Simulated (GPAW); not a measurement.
## GPAW run on BaZrO3 (Pm-3m, 5 atoms in the cell): self-consistent single point

Computed with PBEsol, GPAW PAW datasets PBEsol (made by gpaw-setup) (plane waves; GPAW).

This input was run:

```python
from ase import Atoms
from ase.units import GPa
from gpaw import GPAW, PW, FermiDirac

atoms = Atoms(['Ba', 'Zr', 'O', 'O', 'O'],
              cell=[[4.212390, 0.000000, 0.000000],
                    [0.000000, 4.212390, 0.000000],
                    [0.000000, 0.000000, 4.212390]],
              scaled_positions=[[0.000000, 0.000000, 0.000000],
                                [0.500000, 0.500000, 0.500000],
                                [0.500000, 0.000000, 0.500000],
                                [0.000000, 0.500000, 0.500000],
                                [0.500000, 0.500000, 0.000000]],
              pbc=True)

calc = GPAW(mode=PW(950),
            xc='PBEsol',
            kpts={'size': (8, 8, 8), 'gamma': True},
            occupations=FermiDirac(0.05),
            nbands=-6,
            convergence={'bands': -4},
            symmetry={'symmorphic': False, 'tolerance': 0.0005},
            maxiter=150)

atoms.calc = calc

energy = atoms.get_potential_energy()
print('Energy (eV):', round(energy, 6))
forces = atoms.get_forces()
print('Forces (eV/Ang):')
print(forces.round(5))
stress = atoms.get_stress()
print('Stress (GPa, Voigt):', (stress / GPa).round(4))
```

Output, abridged:

```
Input parameters:
  convergence: {bands: -4}
  kpts: {gamma: True,
         size: (8, 8, 8)}
  maxiter: 150
  mode: {ecut: 950.0,
         name: pw}
  nbands: -6
  occupations: {fixmagmom: False,
                name: fermi-dirac,
                width: 0.05}
  symmetry: {symmorphic: False,
             tolerance: 0.0005}
  xc: PBEsol

species:
  Ba:
    name: Barium
    Z: 56.0
    valence: 10
    core: 46
    charge: 0.0
    file: Ba.PBEsol.gz

    # Using partial waves for Ba as LCAO basis

  Zr:
    name: Zirconium
    Z: 40.0
    valence: 12
    core: 28
    charge: 0.0
    file: Zr.PBEsol.gz

    # Using partial waves for Zr as LCAO basis

  O:
    name: Oxygen
    Z: 8.0
    valence: 6
    core: 2
    charge: 0.0
    file: O.PBEsol.gz

    # Using partial waves for O as LCAO basis

Reference energy: -325130.479717  # eV

Spin-paired calculation

Convergence criteria:
 Maximum [total energy] change in last 3 cyles: 0.0005 eV / valence electron
 Maximum integral of absolute [dens]ity change: 0.0001 electrons / valence electron
 Maximum integral of absolute [eigenst]ate change: 4e-08 eV^2 / valence electron
 Maximum number of scf [iter]ations: 150

Symmetries present (total): 48
Symmetries with fractional translations: 0
512 k-points: 8 x 8 x 8 Monkhorst-Pack grid + [1/16,1/16,1/16]
35 k-points in the irreducible part of the Brillouin zone
       k-points in crystal coordinates                weights
   0:     0.00000000    0.00000000    0.00000000          1/512
   1:     0.12500000    0.00000000    0.00000000          6/512
   2:     0.12500000    0.12500000    0.00000000         12/512
   [... 7 lines left out ...]
          ...
  34:     0.50000000    0.50000000    0.50000000          1/512

Wave functions: Plane wave expansion
  Cutoff energy: 950.000 eV
  Number of coefficients (min, max): 4896, 4993
  Pulay-stress correction: 0.000000 eV/Ang^3 (de/decut=0.000000)

Occupation numbers: Fermi-Dirac:
  width: 0.0500  # eV

Eigensolver

Densities:
  Coarse grid: 30*30*30 grid
  Fine grid: 60*60*60 grid
  Total Charge: 0.000000

Density mixing:
  Method: separate
  Backend: pulay
  Linear mixing parameter: 0.05
  old densities: 5
  Damping of long wavelength oscillations: 50

Hamiltonian:
  XC and Coulomb potentials evaluated on a 60*60*60 grid
  External potential:
    NoExternalPotential

XC parameters: PBEsol with 2 nearest neighbor stencil

Number of atoms: 5
Number of atomic orbitals: 30
Number of bands in calculation: 26
Number of valence electrons: 40
Bands to converge: 22

Density initialized from atomic densities
  26 bands from LCAO basis set

Atomic positions and initial magnetic moments

Positions:
   0 Ba     0.000000    0.000000    0.000000    ( 0.0000,  0.0000,  0.0000)
   1 Zr     2.106195    2.106195    2.106195    ( 0.0000,  0.0000,  0.0000)
   2 O      2.106195    0.000000    2.106195    ( 0.0000,  0.0000,  0.0000)
   3 O      0.000000    2.106195    2.106195    ( 0.0000,  0.0000,  0.0000)
   4 O      2.106195    2.106195    0.000000    ( 0.0000,  0.0000,  0.0000)

Unit cell:
           periodic     x           y           z      points  spacing
  1. axis:    yes    4.212390    0.000000    0.000000    30     0.1404
  2. axis:    yes    0.000000    4.212390    0.000000    30     0.1404
  3. axis:    yes    0.000000    0.000000    4.212390    30     0.1404

  Lengths:   4.212390   4.212390   4.212390
  Angles:   90.000000  90.000000  90.000000

Effective grid spacing dv^(1/3) = 0.1404

     iter     time        total  log10-change:
                         energy   eigst   dens
iter:   1 --:--:--   -47.378963   +0.47
iter:   2 --:--:--   -46.186044   -0.34  -0.93
iter:   3 --:--:--   -43.358682   -0.26  -1.00
iter:   4 --:--:--   -43.295358   -0.61  -1.30
iter:   5 --:--:--   -43.587398   -0.93  -1.43
iter:   6 --:--:--   -43.241522   -1.21  -1.51
iter:   7 --:--:--   -43.244058   -1.57  -2.18
iter:   8 --:--:--   -43.240822c  -2.51  -2.19
iter:   9 --:--:--   -43.245408c  -2.79  -2.50
iter:  10 --:--:--   -43.236585c  -2.82  -2.36
iter:  11 --:--:--   -43.236630c  -3.82  -2.78
iter:  12 --:--:--   -43.236232c  -3.63  -2.89
iter:  13 --:--:--   -43.236232c  -3.90  -3.44
iter:  14 --:--:--   -43.236226c  -4.34  -3.98
iter:  15 --:--:--   -43.236223c  -4.53  -4.11c
iter:  16 --:--:--   -43.236216c  -5.03  -4.15c
iter:  17 --:--:--   -43.236216c  -5.35  -4.32c
iter:  18 --:--:--   -43.236216c  -5.30  -4.33c
iter:  19 --:--:--   -43.236216c  -5.69  -4.32c
iter:  20 --:--:--   -43.236216c  -5.90  -4.44c
   [... 3 lines left out ...]
iter:  24 --:--:--   -43.236216c  -6.44  -5.58c
iter:  25 --:--:--   -43.236216c  -6.83  -5.58c
iter:  26 --:--:--   -43.236216c  -6.80  -5.32c
iter:  27 --:--:--   -43.236216c  -7.15  -5.72c
iter:  28 --:--:--   -43.236216c  -7.07  -5.69c
iter:  29 --:--:--   -43.236216c  -7.52c -5.83c

Converged after 29 iterations.

Dipole moment: (-0.000000, -0.000000, -0.000000) |e|*Ang

Energy contributions relative to reference atoms: (reference = -325130.479717)

Kinetic:        +34.091238
Potential:      -38.658878
External:        +0.000000
XC:             -39.508528
Entropy (-ST):   -0.000000
Local:           +0.839952
SIC:             +0.000000
--------------------------
Free energy:    -43.236216
Extrapolated:   -43.236216

Showing only first 2 kpts
 Kpt  Band  Eigenvalues  Occupancy
  0    18      6.67152    2.00000
  0    19      6.67152    2.00000
  0    20      9.98793    0.00000
  0    21      9.98793    0.00000

  1    18      6.61537    2.00000
  1    19      6.61537    2.00000
  1    20     10.04118    0.00000
  1    21     10.34571    0.00000

Fermi level: 8.24868

Gap: 3.084 eV
Transition (v -> c):
  (s=0, k=34, n=19, [0.50, 0.50, 0.50]) -> (s=0, k=0, n=20, [0.00, 0.00, 0.00])
Direct/indirect transitions are different
Direct gap: 3.316 eV
Transition at: (s=0, k=0, n=19, [0.00, 0.00, 0.00])
Energy (eV): -43.236216

Forces in eV/Ang:
  0 Ba    0.00000    0.00000    0.00000
  1 Zr   -0.00000   -0.00000   -0.00000
  2 O     0.00000   -0.00000    0.00000
  3 O    -0.00000    0.00000    0.00000
  4 O     0.00000    0.00000   -0.00000

Stress tensor:
     0.023018     0.000000     0.000000
     0.000000     0.023018     0.000000
     0.000000     0.000000     0.023018
Stress (GPa, Voigt): [3.6879 3.6879 3.6879 0.     0.     0.    ]
```

The run converged in 29 iterations. GPAW prints stress with tension positive.

At such cutoffs GPAW's stress carries a finite-basis (Pulay) error, which enters relaxed cells too; its log prints stress with tension positive.

The starting cell comes from a database of computed structures (which also holds hypothetical and non-ambient phases and stackings), without a prior relaxation at this level.

Cost on one core of a shared machine: roughly 2 min.
